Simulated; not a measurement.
Levels about the gap of amorphous Si24O48H2 (74 atoms in a cell of 1188 Å³, 2.02 g/cm³; zone centre alone, so wide bands show as single levels with stretches between that a denser mesh fills), at the geometry that PBE relaxed, where it gives -1.7 GPa on a denser mesh. The participation number counts the atoms over which a state spreads; weights are charges in smoothed Voronoi cells. The levels come from a single point, so bond lengths are those of that geometry. Method of the levels: PBE, scalar-relativistic without spin-orbit coupling. Sampling: the zone centre alone; Fermi-Dirac width 0.02 eV; no spin polarisation, though unpaired electrons on three-coordinated Si atoms could shift and split the levels in the gap. The usual formal charges leave 2 electrons over, so the level spacing at the Fermi energy parts defect or band states and needn't be the band gap. At PBE the levels at both edges of the gap are localised (band-tail or defect states), and the nearest spread-out levels lie 5.9 eV apart at the zone centre. The spacing of 0.39 eV between the highest filled and the lowest empty level is one between defect levels, and a value of this cell and of the zone centre alone.

The cell was made by melting and quenching with the CHGNet potential and then relaxed with DFT. O atoms were pushed apart under 1.9 Å during the dynamics, to hinder bonds among them. The hot cell started wider than the set density and was brought back towards it in steps. It is the lowest in DFT energy of 2 quenches. It is a model cell: composition and starting density were chosen by hand, and all elements were melted together. No dispersion term was used. Its density started from a set value of 2.02 and ended at 2.02 g/cm³. The simulated quench (nominally 390 K/ps over its main leg) is rapid and tends to freeze in more defects than a deposited or slowly cooled glass has. One small periodic cell is one sample of the glass; other quenches scatter about these values. The volume was held where the preparation left it, at a PBE pressure of -1.7 GPa (tension). Stress components on the final sampling reach 2.7 GPa. On a 2×2×2 Γ-centred mesh force components of up to 0.35 eV/Å stay, since the relaxation ran on the zone centre alone.

```csv
"E - E(highest filled), eV",filling,participation number,largest on,weight O,weight Si,weight H
-3.63,filled,5.3,"O, 2 neighbours",0.96,0.04,0.00
-3.55,filled,13.7,"O, 2 neighbours",0.95,0.05,0.00
-3.42,filled,8.1,"O, 2 neighbours",0.95,0.05,0.00
-3.10,filled,3.7,"O, 2 neighbours",0.94,0.06,0.00
-2.96,filled,4.8,"O, 2 neighbours",0.95,0.05,0.00
-2.72,filled,3.5,"O, 2 neighbours",0.96,0.04,0.00
0.00,filled,2.7,"Si, 3 neighbours",0.33,0.67,0.00
0.39,empty,5.1,"Si, 3 neighbours",0.48,0.52,0.00
1.38,empty,3.0,"Si, 3 neighbours",0.43,0.57,0.00
2.04,empty,52.9,"Si, 3 neighbours",0.63,0.35,0.03
2.87,empty,23.8,"Si, 4 neighbours",0.59,0.39,0.02
3.12,empty,43.7,"Si, 4 neighbours",0.62,0.37,0.01
3.33,empty,48.5,"O, 2 neighbours",0.67,0.32,0.01
3.57,empty,42.4,"O, 2 neighbours",0.69,0.25,0.06
```

Most localised among these is the filled level at +0.00 eV, on a Si atom, which has 3 neighbours (O 1.74 Å, O 1.76 Å, O 1.77 Å).
